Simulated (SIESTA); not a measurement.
Input and output of a self-consistent single point for TiPbO3 (P4mm, 5 atoms in the cell) (SIESTA).

Computed with GGA PBE, numerical atomic orbitals TZP, PseudoDojo PBE standard norm-conserving potentials (rewritten from UPF to PSML) run with SIESTA.

```xyz
5
Lattice="3.8992 0.0000 0.0000 0.0000 3.8992 0.0000 0.0000 0.0000 4.1499" Properties=species:S:1:pos:R:3 pbc="T T T"
Pb     0.0000     0.0000     0.0000
Ti     1.9496     1.9496     2.2335
O      1.9496     1.9496     0.4689
O      1.9496     0.0000     2.5522
O      0.0000     1.9496     2.5522
```

Reference input (self-consistent single point, DFT, GGA PBE, numerical atomic orbitals TZP, PseudoDojo PBE standard norm-conserving potentials (rewritten from UPF to PSML)): XC.functional = GGA; XC.authors = PBE; potentials = PseudoDojo PBE standard; PAO.BasisSize = TZP; PAO.EnergyShift = 0.01 Ry; MeshCutoff = 400 Ry; kgrid.MonkhorstPack = 9 9 8; OccupationFunction = FD; ElectronicTemperature = 100 meV; MaxSCFIterations = 150; SCF.Mixer.Method = Pulay; SCF.Mixer.Weight = 0.25. This run's input differs from it in these lines:

```diff
@@ -30,3 +30,3 @@
 PAO.EnergyShift              0.01 Ry
-MeshCutoff                   400 Ry
+MeshCutoff                   250 Ry
 %block kgrid.MonkhorstPack
```

The program printed (abridged):

```
        iscf     Eharris(eV)        E_KS(eV)     FreeEng(eV)     dDmax    Ef(eV) dHmax(eV)
   scf:    1    -4834.871784    -4857.492083    -4857.492083  1.782120 -4.737208 12.870900
   scf:    2    -4873.431248    -4869.390737    -4869.390769  0.209348 -4.954524  2.857705
   scf:    3    -4869.727956    -4869.602880    -4869.602909  0.051712 -4.977134  1.593930
   scf:    4    -4869.696483    -4869.654928    -4869.654944  0.032437 -4.970111  0.791394
   scf:    5    -4869.686059    -4869.672747    -4869.672761  0.029111 -4.994146  0.175227
   [... 4 lines left out ...]
   scf:   10    -4869.675013    -4869.675012    -4869.675025  0.000129 -5.006811  0.000955
   scf:   11    -4869.675012    -4869.675012    -4869.675025  0.000066 -5.006570  0.000131
   scf:   12    -4869.675012    -4869.675012    -4869.675025  0.000010 -5.006571  0.000072
   scf:   13    -4869.675012    -4869.675012    -4869.675025  0.000006 -5.006558  0.000030
SCF Convergence by DM+H criterion
max |DM_out - DM_in|         :     0.0000061430
max |H_out - H_in|      (eV) :     0.0000297461
SCF cycle converged after 13 iterations

Using DM_out to compute the final energy and forces

siesta: E_KS(eV) =            -4869.6750

siesta: E_KS - E_eggbox =     -4869.6750

siesta: Atomic forces (eV/Ang):
     1   -0.000000    0.000000    0.108779
     2    0.000000   -0.000000    0.010104
     3   -0.000000    0.000000   -0.273765
     4    0.000000   -0.000000    0.081390
     5   -0.000000    0.000000    0.081390
   Tot   -0.000000    0.000000    0.007899
   Max    0.273765
   Res    0.081703    sqrt( Sum f_i^2 / 3N )
   Max    0.273765    constrained

Stress tensor Voigt[x,y,z,yz,xz,xy] (kbar):      -30.49      -30.49      -46.30        0.00       -0.00       -0.00
   [... lines left out ...]
siesta: FreeEng =     -4869.675025
   [... lines left out ...]
siesta:    -0.019027   -0.000000   -0.000000
siesta:    -0.000000   -0.019027    0.000000
siesta:    -0.000000    0.000000   -0.028900

siesta: Cell volume =         63.094086 Ang**3

siesta: Pressure (static):
siesta:                Solid            Molecule  Units
siesta:           0.00024308          0.00022597  Ry/Bohr**3
siesta:           0.02231814          0.02074746  eV/Ang**3
siesta:          35.75760652         33.24108888  kBar
```

The run converged in 13 iterations. Against the reference run the free energy is nearly the same (within 1 meV/atom), the pressure goes from 3.79 to 3.58 GPa, the largest force goes from 0.298 to 0.274 eV/Å and the gap on the mesh stays at 1.749 eV.

The starting cell comes from a database of published, mostly measured structures (it also holds non-ambient and calculated ones), without a prior relaxation at this level. Spin-orbit coupling is off. Values carry the incompleteness of an atom-centred basis.

Cost on one core of a shared machine: roughly 90 s.
